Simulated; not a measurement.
Structures of equal composition on the (111) surface of fcc Cu: a layer of Cr in place of the second plane; a layer of Cr in place of the third plane. The slabs share one bottom face, and each structure is named by its start. These are constructed structures in small cells; real faces may alloy, dewet or reconstruct in larger ones, and not all known structures of the face are among them. Slabs of about 11 Å, Fermi-Dirac smearing of 0.1 eV. Bottom of the slabs: a bare face, its two planes held. Relaxed from the named starts with such symmetry as they have, on meshes of like density; energies extrapolated to zero smearing; spin only where a row says so; no spin-orbit coupling, no U. Brackets mark spin-polarised runs. Both started with parallel Cr moments and ended non-magnetic, with no moment on any atom; antiferromagnetic order within the Cr layer doesn't fit the 1x1 cell and wasn't tried, and it could lower the energies and change their difference.

All values below come from PBE (plane waves to 420 eV, PAW).

Task: Rank these by energy per 1x1 cell (lowest first), as PBE gives it.

Result: a layer of Cr in place of the third plane (0.000 eV [spin start, no net moment]), a layer of Cr in place of the second plane (0.124 eV [spin start, no net moment])
